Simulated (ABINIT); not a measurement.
ABINIT run on KCl (I4mm, 2 atoms in the cell): self-consistent single point.

Computed with PBE, norm-conserving pseudopotentials (PseudoDojo nc-fr-04 PBE standard) (plane waves; ABINIT).

The change in words: lattice scaled by 0.98; ecut: 74 Ry → 52 Ry; potentials: PseudoDojo nc-sr-05 PBE standard → PseudoDojo nc-fr-04 PBE standard. Reference geometry:
```xyz
2
Lattice="0.0000 3.1356 3.1356 3.1356 0.0000 3.1356 3.1356 3.1356 0.0000" Properties=species:S:1:pos:R:3 pbc="T T T"
K      0.0000     0.0000     0.0500
Cl     3.1356     3.1356     3.1356
```

Reference input (self-consistent single point, DFT, PBE, plane waves, norm-conserving pseudopotentials (PseudoDojo nc-sr-05 PBE standard)): pseudos = [K.upf, Cl.upf]; ecut = 74 Ry; ixc = 11; occopt = 3; tsmear = 0.02 eV; ngkpt = 3 3 3; nshiftk = 1; shiftk = 0 0 0; potentials = PseudoDojo nc-sr-05 PBE standard; nband = 13; kptopt = 1; nstep = 50. This run's input differs from it in these lines:

```diff
@@ -1,2 +1,2 @@
-# KCl, PseudoDojo nc-sr-05 PBE standard
+# KCl, PseudoDojo nc-fr-04 PBE standard
 pp_dirpath "./"
@@ -5,5 +5,5 @@
 rprim
-         0.0000000000    3.1355650000    3.1355650000
-         3.1355650000   -0.0000000000    3.1355650000
-         3.1355650000    3.1355650000    0.0000000000
+         0.0000000000    3.0728540000    3.0728540000
+         3.0728540000    0.0000000000    3.0728540000
+         3.0728540000    3.0728540000   -0.0000000000
 natom 2
@@ -13,5 +13,5 @@
 xcart
-         5.9253590960    5.9253590960    0.0944857761
-         5.9253590960    5.9253590960    5.9253590960
-ecut 74 Ry
+         5.8068524810    5.8068524810    0.0925960697
+         5.8068524810    5.8068524810    5.8068524810
+ecut 52 Ry
 ixc 11
```

Its files differ too (potentials: PseudoDojo nc-sr-05 PBE standard → PseudoDojo nc-fr-04 PBE standard).

Log, with long lists cut:

```
--- !BeginCycle
solver: {iscf: 7, nstep: 50, nline: 4, wfoptalg: 0, }
tolerances: {tolvrs: 1.00E-11, }
...

     iter   Etot(hartree)      deltaE(h)  residm     vres2
 ETOT  1  -46.566350074526    -4.657E+01 5.307E-02 1.074E+02
 ETOT  2  -46.590246021686    -2.390E-02 6.680E-03 8.922E+00
 ETOT  3  -46.591801267137    -1.555E-03 1.355E-03 6.497E-01
 ETOT  4  -46.591836192600    -3.493E-05 1.140E-03 3.530E-02
 ETOT  5  -46.591837128714    -9.361E-07 4.657E-04 6.408E-04
   [... 2 lines left out ...]
 ETOT  8  -46.591837145172    -5.652E-11 1.080E-04 2.469E-08
 ETOT  9  -46.591837145176    -3.837E-12 5.756E-05 5.072E-10
 ETOT 10  -46.591837145177    -9.948E-13 3.178E-05 3.061E-11
 ETOT 11  -46.591837145176     7.958E-13 6.610E-05 2.621E-12
 At SCF step   11       vres2   =  2.62E-12 < tolvrs=  1.00E-11 =>converged.

 Cartesian components of stress tensor (hartree/bohr^3)
  sigma(1 1)= -5.49669427E-05  sigma(3 2)=  0.00000000E+00
  sigma(2 2)= -5.49669427E-05  sigma(3 1)=  0.00000000E+00
  sigma(3 3)= -5.78865489E-05  sigma(2 1)=  0.00000000E+00

 ----iterations are completed or convergence reached----

 reduced coordinates (array xred) for    2 atoms
       0.007972999968      0.007972999968      0.992026995667
       0.499999997818      0.499999997818      0.499999997818
 cartesian forces (eV/Angstrom) at end:
    1     -0.00000000000000     0.00000000000000    -0.08953411462557
    2      0.00000000000000    -0.00000000000000     0.08953411462557
 frms,max,avg= 5.1692545E-02 8.9534115E-02   0.000E+00  0.000E+00 -1.580E-06 e/A
   [... lines left out ...]
 Fermi (or HOMO) energy (hartree) =   0.07461   Average Vxc (hartree)=  -0.29176
 Fermi (or HOMO) energy (eV) =   2.03020   Average Vxc (eV)=  -7.93917
   [... lines left out ...]
total_energy        : -4.65918371451763E+01
total_energy_eV     : -1.26782836530000E+03
band_energy         : -5.19508057045993E+00
...

-Cartesian components of stress tensor (GPa)         [Pressure=  1.6458E+00 GPa]
- sigma(1 1)= -1.61718301E+00  sigma(3 2)=  0.00000000E+00
- sigma(2 2)= -1.61718301E+00  sigma(3 1)=  0.00000000E+00
- sigma(3 3)= -1.70308078E+00  sigma(2 1)=  0.00000000E+00

 Calculation completed.
```

The run converged in 11 iterations. Against the reference run the pressure goes from 0.99 to 1.65 GPa, the largest force goes from 0.070 to 0.090 eV/Å and the gap on the mesh goes from 5.224 to 5.444 eV. Lattice, cutoff and potentials change together, so these differences aren't the effect of compression alone. In particular, a cutoff as low as 52 Ry can leave a sizeable Pulay error in the pressure, which shouldn't be read as converged.

The starting cell has typed, rounded lattice constants, without a prior relaxation at this level. Its lattice was rescaled by up to half a per cent. One atom was moved a little off its site on purpose. For this run, on top of that: lattice scaled by 0.98.
